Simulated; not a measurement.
Take TiB₂ (space group P6/mmm, No. 191) as the base.

```yaml
crystal:
  lattice:
    - [3.01738, 0.00000, 0.00000]
    - [-1.50869, 2.61313, 0.00000]
    - [0.00000, 0.00000, 3.18507]
  atoms:
    - { symbol: Ti, position: [0.00000, 0.00000, 0.00000] }
    - { symbol: B, position: [0.33333, 0.66667, 0.50000] }
    - { symbol: B, position: [0.66667, 0.33333, 0.50000] }
```

Cartesian axes are those of the cell as printed.

The values are results of PBEsol (plane waves to 420 eV, PAW, scalar-relativistic without spin-orbit coupling), not measurements.

One change was made to it. Results:

The pressure goes from zero to -10.9 GPa; the band gap stays zero; the shortest interatomic distance increases by 0.045 Å, from 1.742 Å to 1.787 Å; the space group stays P6/mmm (No. 191).

### Question
Name the change that was made. Under biaxial strain the cell is relaxed along the plane normal; under the other strains the whole cell is held as strained. The atoms are relaxed in each case.
A) biaxial strain +2.59 %, plane normal [001]
B) strain tensor (xx, yy, zz, yz, xz, xy) = (+2.60, −0.24, −0.92, −0.17, −0.07, −0.09) %
C) uniaxial strain ε_yy = −2.79 %
D) uniaxial strain ε_yy = −1.04 %

### Answer
A, biaxial strain +2.59 %, plane normal [001]. For comparison, the pressure in the other runs: strain tensor (xx, yy, zz, yz, xz, xy) = (+2.60, −0.24, −0.92, −0.17, −0.07, −0.09) % gives -4.2 GPa; uniaxial strain ε_yy = −1.04 % gives 3.1 GPa; uniaxial strain ε_yy = −2.79 % gives 8.7 GPa.

For a metal this mesh is rough: anisotropic stresses are uncertain by several tenths of a GPa, and small strain energies follow. No symmetry-breaking start was tried, so stability is untested. Run without spin polarisation: TiB2.

The program is an electronic-structure code.
